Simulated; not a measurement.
## A computed series for CsPbBr3: response to strain

Consider CsPbBr3 in the cubic perovskite structure (space group Pm-3m, No. 221; a = 5.872 Å). Axes: x, y, z lie along the cube axes.

Strains are applied to the cell and any free atomic positions relax; under biaxial strain the out-of-plane vector relaxes too.

Method: PBEsol (plane waves to 420 eV, PAW, spin-orbit coupling left out).

Notes on the quantities. pressure: mean of the normal stresses, compression positive.

```json
[
 {"case": "base", "pressure": "0.00 GPa", "electron mass": "–", "ratio −ε⊥/ε∥": "–"},
 {"case": "biaxial strain +0.50 %, plane normal [111], relaxed out of plane", "pressure": "-0.06 GPa", "electron mass": "0.14 mₑ out of plane, 0.25 mₑ in plane (at R)", "ratio −ε⊥/ε∥": "–"},
 {"case": "biaxial strain +1.00 %, plane normal [111], relaxed out of plane", "pressure": "-0.13 GPa", "electron mass": "0.14 mₑ out of plane, 0.25 mₑ in plane (at R)", "ratio −ε⊥/ε∥": "1.39"},
 {"case": "biaxial strain +1.50 %, plane normal [111], relaxed out of plane", "pressure": "-0.19 GPa", "electron mass": "0.14 mₑ out of plane, 0.25 mₑ in plane (at R)", "ratio −ε⊥/ε∥": "1.39"},
 {"case": "biaxial strain +2.00 %, plane normal [111], relaxed out of plane", "pressure": "-0.26 GPa", "electron mass": "0.15 mₑ out of plane, 0.25 mₑ in plane (at R)", "ratio −ε⊥/ε∥": "1.36"},
 {"case": "biaxial strain +2.50 %, plane normal [111], relaxed out of plane", "pressure": "-0.33 GPa", "electron mass": "0.15 mₑ out of plane, 0.25 mₑ in plane (at R)", "ratio −ε⊥/ε∥": "1.35"}
]
```

With Pb present, leaving out spin-orbit coupling can change the band edges. The levels and masses belong to the bands next to the band gap. Effective masses come from finite differences of ±0.01 Å⁻¹. No phonon test of stability was made. Many cubic perovskites are stable only at high temperature; tilts and polar distortions were not tested. This is not the structure that CsPbBr3 has at room temperature and ambient pressure.

The program is an electronic-structure code.
